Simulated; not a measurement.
Adsorption energy and surface dipole of H on the 1x1 (001) (indexed on the two-atom tetragonal cell) surface of TiAl (cut with top plane Ti), one in a 2x2 cell, started at the site 'hollow Ti-Ti-Ti-Ti over Al at depth 1.9 Å', worked from the runs' numbers; total energies count from the potentials' own zero.

Method: PBE (plane waves to 420 eV, PAW).

Set-up: 21 atoms, 7.9 Å thick at the start under the adsorbate (thin: gaps and levels are the slab's own); mesh 5x5x1; 0.1 eV smearing; dipole correction on; 8 atoms held, the rest relaxed; held to the start's symmetry, so lower structures may exist; no spin, no spin-orbit, no U, no dispersion correction. At the end it is bonded to 4 Ti. In PBE it is, or lies within 0.03 eV of, the lowest of the starts that converged.

```csv
quantity,value
slab with the adsorbate,-34310.620 eV
"clean slab, same cell and mesh",-34293.689 eV
"reference, ½ H2(g)",-15.872 eV
area of the cell,31.93 Å²
change of the step from the bottom to the top vacuum level,-0.094 eV
```

Task: What is the adsorption energy against this reference?

Result: E(slab + adsorbate) − E(slab) − E(reference) = -1.06 eV, so in this state the adsorbate is more stable than in the reference, at a coverage of 3.13 a nm².
